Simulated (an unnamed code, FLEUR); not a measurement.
A FLEUR input for a self-consistent single point of Na3Ga (Pm-3m, 4 atoms in the cell) (DFT, LDA (Vosko-Wilk-Nusair), all-electron FLAPW (FLEUR), scalar-relativistic valence):

Input of the input generator:

```
scf Na3Ga
&input film=f /
1.0000000000 0.0000000000 0.0000000000
0.0000000000 1.0000000000 0.0000000000
0.0000000000 0.0000000000 1.0000000000
9.3382989633
1.0 1.0 1.0

4
11 0.5000000000 0.0000000000 0.5000000000
11 0.0000000000 0.5000000000 0.5000000000
11 0.5000000000 0.5000000000 0.0000000000
31 0.0000000000 0.0000000000 0.0000000000

&comp jspins=1 /
&exco xctyp='vwn' /
&kpt div1=9 div2=9 div3=9 /
&end /
```

```xml
<?xml version="1.0" encoding="UTF-8" standalone="no"?>
<fleurInput fleurInputVersion="0.39">
   <comment>
      scf Na3Ga                                                                                           
   </comment>
   <calculationSetup>
      <cutoffs Kmax="3.8" Gmax="13.3" GmaxXC="13.3" numbands="0"/>
      <scfLoop itmax="100" minDistance="0.00001" maxIterBroyd="25" imix="Anderson" alpha="0.05" precondParam="0.0" spinf="2.0"/>
      <coreElectrons ctail="T" frcor="F" kcrel="0" coretail_lmax="0"/>
      <xcFunctional name="vwn" relativisticCorrections="F"/>
      <magnetism jspins="1"/>
      <soc l_soc="F" theta="0.0" phi="0.0" spav="F"/>
      <expertModes spex="0" secvar="F"/>
      <geometryOptimization l_f="T" forcealpha="1.0" forcemix="BFGS" epsdisp="0.00001" epsforce="0.00001"/>
      <ldaU l_linMix="F" mixParam="0.05" spinf="1.0"/>
   </calculationSetup>
   <cell>
      <bzIntegration valenceElectrons="40.0" mode="hist" fermiSmearingEnergy="0.00499791">
         <kPointListSelection listName="default-1"/>
         <!-- k-points included here -->
         <xi:include xmlns:xi="http://www.w3.org/2001/XInclude" href="kpts.xml"> </xi:include>
      </bzIntegration>
      <!-- symmetry operations included here -->
      <xi:include xmlns:xi="http://www.w3.org/2001/XInclude" href="sym.xml"> </xi:include>
      <bulkLattice scale="1.0">
         <bravaisMatrix>
            <row-1>    9.3382989632999998     0.0000000000000000     0.0000000000000000</row-1>
            <row-2>    0.0000000000000000     9.3382989632999998     0.0000000000000000</row-2>
            <row-3>    0.0000000000000000     0.0000000000000000     9.3382989632999998</row-3>
         </bravaisMatrix>
      </bulkLattice>
   </cell>
   <atomSpecies>
      <species name="Sodium (Na)" element="Na" atomicNumber="11">
         <mtSphere radius="2.68" gridPoints="925" logIncrement="0.012"/>
         <atomicCutoffs lmax="10" lnonsphr="8"/>
         <electronConfig flipSpins="F">
            <coreConfig>(1s1/2)</coreConfig>
            <valenceConfig>(2s1/2) (2p1/2) (2p3/2) (3s1/2)</valenceConfig>
            <stateOccupation state="(3s1/2)" spinUp="0.5" spinDown="0.5"/>
         </electronConfig>
         <energyParameters s="3" p="3" d="3" f="4"/>
         <lo type="SCLO" l="0" n="2" eDeriv="0"/>
         <lo type="SCLO" l="1" n="2" eDeriv="0"/>
      </species>
      <species name="Gallium (Ga)" element="Ga" atomicNumber="31">
         <mtSphere radius="2.68" gridPoints="925" logIncrement="0.014"/>
         <atomicCutoffs lmax="10" lnonsphr="8"/>
         <electronConfig flipSpins="F">
            <coreConfig>(1s1/2) (2s1/2) (2p1/2) (2p3/2) (3s1/2) (3p1/2) (3p3/2)</coreConfig>
            <valenceConfig>(4s1/2) (3d3/2) (3d5/2) (4p1/2) (4p3/2)</valenceConfig>
            <stateOccupation state="(4p1/2)" spinUp="0.1666666666667" spinDown="0.1666666666667"/>
            <stateOccupation state="(4p3/2)" spinUp="0.3333333333333" spinDown="0.3333333333333"/>
         </electronConfig>
         <energyParameters s="4" p="4" d="3" f="4"/>
         <lo type="HELO" l="2" n="4" eDeriv="0"/>
      </species>
   </atomSpecies>
   <atomGroups>
      <atomGroup species="Sodium (Na)">
         <relPos label="                   1">1.000/2.000 .0000000000 1.000/2.000</relPos>
         <relPos label="                   2">.0000000000 1.000/2.000 1.000/2.000</relPos>
         <relPos label="                   3">1.000/2.000 1.000/2.000 .0000000000</relPos>
         <force calculate="T" relaxXYZ="TTT"/>
      </atomGroup>
      <atomGroup species="Gallium (Ga)">
         <relPos label="                   4">.0000000000 .0000000000 .0000000000</relPos>
         <force calculate="T" relaxXYZ="TTT"/>
      </atomGroup>
   </atomGroups>
   <output dos="F" band="F" slice="F">
      <checks vchk="F" cdinf="F"/>
      <bandDOS minEnergy="-.5*Htr" maxEnergy="0.5*Htr" sigma="0.015" storeEVData="T"/>
      <vacuumDOS vacdos="F" integ="F" star="F" nstars="0" locx1="0.0" locy1="0.0" locx2="0.0" locy2="0.0" nstm="0" tworkf="0.0"/>
      <unfoldingBand unfoldBand="F" supercellX="1" supercellY="1" supercellZ="1"/>
      <plotting iplot="0" polar="F">
         <plot TwoD="T" vec1="  1.0  0.0  0.0" vec2="  0.0  1.0  0.0" vec3="  0.0  0.0  1.0" zero="  0.0  0.0  0.0" file="plot"/>
      </plotting>
      <chargeDensitySlicing numkpt="0" minEigenval="0.0" maxEigenval="0.0" nnne="0" pallst="F"/>
      <specialOutput eonly="F"/>
      <magneticCircularDichroism mcd="F" energyLo="-10.0" energyUp="0.0"/>
   </output>
  <!-- We include the file relax.xml here to enable relaxations (see documentation) -->
  <xi:include xmlns:xi="http://www.w3.org/2001/XInclude" href="relax.xml"> <xi:fallback/> </xi:include>
</fleurInput>
```

Task: Give the unnamed-code input for the same structure, mesh, smearing and functional.

Result: One input that does it (others would too):

Unnamed-code input:
```yaml
# Na3Ga
crystal:
  lattice:
    - [4.941615, 0.000000, 0.000000]
    - [0.000000, 4.941615, 0.000000]
    - [0.000000, 0.000000, 4.941615]
  atoms:
    - { symbol: Na, position_ang: [2.470807, 0.000000, 2.470807] }
    - { symbol: Na, position_ang: [0.000000, 2.470807, 2.470807] }
    - { symbol: Na, position_ang: [2.470807, 2.470807, 0.000000] }
    - { symbol: Ga, position_ang: [0.000000, 0.000000, 0.000000] }
basis:
  ecutwfc: 420.0 eV
kpoints:
  mp_grid: { grid: [9, 9, 9] }
hamiltonian:
  xc: lda
  pseudopotentials: { paw: { folder: ./paw }, kind: paw }
scf:
  occupations: { method: fermi_dirac, width: 0.136 eV }
output:
  forces: true
  eigenvalues: true
  stress: true
```

Basis, cutoffs, solver keys and any potentials are the target program's own. This input uses DFT, LDA (PW92), plane waves, PAW files made with PBE. LDA parametrisations can differ slightly between programs.

The starting cell comes from a database of computed structures (which also holds hypothetical and non-ambient phases and stackings), without a prior relaxation at this level. Its lattice was rescaled by a random factor within 2.5 % of one.
